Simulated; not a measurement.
TeO2 (Pbca, No. 61) was calculated with r²SCAN (plane waves, PAW).

Run with plane-wave cutoff 500 eV, 6×6×4 k mesh (along the axes of the cell as run), gaussian smearing 0.02 eV, scalar-relativistic PAW data made under PBE.

Computed at the level's own relaxed cell.

Q: Predict the volume per atom and band gap.

A: 
* **volume per atom**: 15.93 Å³/atom
* **band gap**: 2.70 eV (on the SCF k mesh)

Spin–orbit coupling is not included.

The computed numbers hold no vibrational or temperature effects.

Computing time: roughly 60 core-minutes.
